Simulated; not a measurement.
System: interstitial Pd in silicon (neutral cell). These are PBE, PAW (plane waves to 420 eV) values and carry that method's errors.

Cell of 64 host sites held at the relaxed PBE lattice; a 2×2×2 k-point mesh shifted by half a step; Fermi-Dirac width 0.01 eV, spin-restricted; finite-size errors left in. No zero-point or tunnelling terms. The charge state is imposed; whether it is stable for some Fermi level was not computed. Sites that were not tried may lie lower.

Barriers: single points on a 3×3×3 k-point mesh shifted by half a step at the bands' geometries.

Relaxed starting cell (atoms counted from 1):

```yaml
crystal:
  lattice:
    - [10.94000, 0.00000, 0.00000]
    - [0.00000, 10.94000, 0.00000]
    - [0.00000, 0.00000, 10.94000]
  atoms:
    - { symbol: Si, position: [0.99967, 0.99998, 0.25210] }
    - { symbol: Si, position: [0.99964, 0.00006, 0.74846] }
    - { symbol: Si, position: [0.99966, 0.50003, 0.25014] }
    - { symbol: Si, position: [0.99966, 0.50001, 0.75041] }
    - { symbol: Si, position: [0.49964, 0.00003, 0.25014] }
    - { symbol: Si, position: [0.49965, 0.00000, 0.75041] }
    - { symbol: Si, position: [0.49967, 0.49999, 0.25042] }
    - { symbol: Si, position: [0.49965, 0.50004, 0.75013] }
    - { symbol: Si, position: [0.12496, 0.37512, 0.12559] }
    - { symbol: Si, position: [0.12418, 0.37587, 0.62442] }
    - { symbol: Si, position: [0.13015, 0.86950, 0.13082] }
    - { symbol: Si, position: [0.12494, 0.87471, 0.62519] }
    - { symbol: Si, position: [0.62382, 0.37584, 0.12477] }
    - { symbol: Si, position: [0.62466, 0.37499, 0.62530] }
    - { symbol: Si, position: [0.62453, 0.87470, 0.12560] }
    - { symbol: Si, position: [0.62381, 0.87550, 0.62442] }
    - { symbol: Si, position: [0.99969, 0.25185, 0.00021] }
    - { symbol: Si, position: [0.99965, 0.24988, 0.50028] }
    - { symbol: Si, position: [0.99963, 0.74820, 0.00031] }
    - { symbol: Si, position: [0.99967, 0.75016, 0.50025] }
    - { symbol: Si, position: [0.49964, 0.24988, 0.00027] }
    - { symbol: Si, position: [0.49968, 0.25016, 0.50024] }
    - { symbol: Si, position: [0.49966, 0.75016, 0.00025] }
    - { symbol: Si, position: [0.49964, 0.74988, 0.50028] }
    - { symbol: Si, position: [0.12496, 0.12534, 0.37537] }
    - { symbol: Si, position: [0.13020, 0.13061, 0.86971] }
    - { symbol: Si, position: [0.12419, 0.62419, 0.37609] }
    - { symbol: Si, position: [0.12495, 0.62494, 0.87496] }
    - { symbol: Si, position: [0.62384, 0.12454, 0.37607] }
    - { symbol: Si, position: [0.62454, 0.12534, 0.87495] }
    - { symbol: Si, position: [0.62467, 0.62505, 0.37524] }
    - { symbol: Si, position: [0.62382, 0.62420, 0.87573] }
    - { symbol: Si, position: [0.25145, 0.00005, 0.00027] }
    - { symbol: Si, position: [0.24949, 0.00001, 0.50026] }
    - { symbol: Si, position: [0.24950, 0.50001, 0.00025] }
    - { symbol: Si, position: [0.24979, 0.50003, 0.50026] }
    - { symbol: Si, position: [0.74780, 0.99998, 0.00024] }
    - { symbol: Si, position: [0.74977, 0.00002, 0.50026] }
    - { symbol: Si, position: [0.74977, 0.50003, 0.00026] }
    - { symbol: Si, position: [0.74949, 0.50000, 0.50025] }
    - { symbol: Si, position: [0.37462, 0.37499, 0.37525] }
    - { symbol: Si, position: [0.37551, 0.37588, 0.87574] }
    - { symbol: Si, position: [0.37550, 0.87550, 0.37612] }
    - { symbol: Si, position: [0.37473, 0.87472, 0.87497] }
    - { symbol: Si, position: [0.87515, 0.37585, 0.37610] }
    - { symbol: Si, position: [0.87432, 0.37513, 0.87495] }
    - { symbol: Si, position: [0.87432, 0.87470, 0.37538] }
    - { symbol: Si, position: [0.86912, 0.86952, 0.86978] }
    - { symbol: Si, position: [0.24972, 0.25009, 0.25033] }
    - { symbol: Si, position: [0.25339, 0.25369, 0.74654] }
    - { symbol: Si, position: [0.25337, 0.74633, 0.25390] }
    - { symbol: Si, position: [0.24971, 0.74996, 0.75021] }
    - { symbol: Si, position: [0.74608, 0.25362, 0.25385] }
    - { symbol: Si, position: [0.74958, 0.25009, 0.75020] }
    - { symbol: Si, position: [0.74958, 0.74995, 0.25034] }
    - { symbol: Si, position: [0.74604, 0.74634, 0.74656] }
    - { symbol: Si, position: [0.37474, 0.12534, 0.12558] }
    - { symbol: Si, position: [0.37554, 0.12450, 0.62437] }
    - { symbol: Si, position: [0.37554, 0.62413, 0.12475] }
    - { symbol: Si, position: [0.37461, 0.62505, 0.62530] }
    - { symbol: Si, position: [0.86924, 0.13040, 0.13066] }
    - { symbol: Si, position: [0.87432, 0.12534, 0.62516] }
    - { symbol: Si, position: [0.87432, 0.62490, 0.12560] }
    - { symbol: Si, position: [0.87517, 0.62413, 0.62437] }
    - { symbol: Pd, position: [0.99993, 0.99992, 0.00005] }
```

End state 1 differs by these moves (Å; atoms that move under 0.08 Å are left out):

```tsv
atom	element	Δx	Δy	Δz
2	Si	-0.06	0.06	-0.04
11	Si	-0.06	0.06	-0.04
19	Si	-0.06	-0.04	0.06
26	Si	-0.06	-0.04	0.06
33	Si	0.04	0.06	0.06
48	Si	0.04	0.06	0.06
52	Si	0.06	-0.06	-0.06
61	Si	0.06	-0.06	-0.06
65	Pd	1.36	-1.36	-1.36
```

### Question
What forward and backward barriers to end state 1 does PBE, PAW give?

### Answer
forward 0.19 eV, backward 0.19 eV; at the saddle point atom 65 has neighbours 6 Si at 2.41 Å. The saddle point's order was not checked, and it lies on a symmetry element of the cell, where a band can be held.
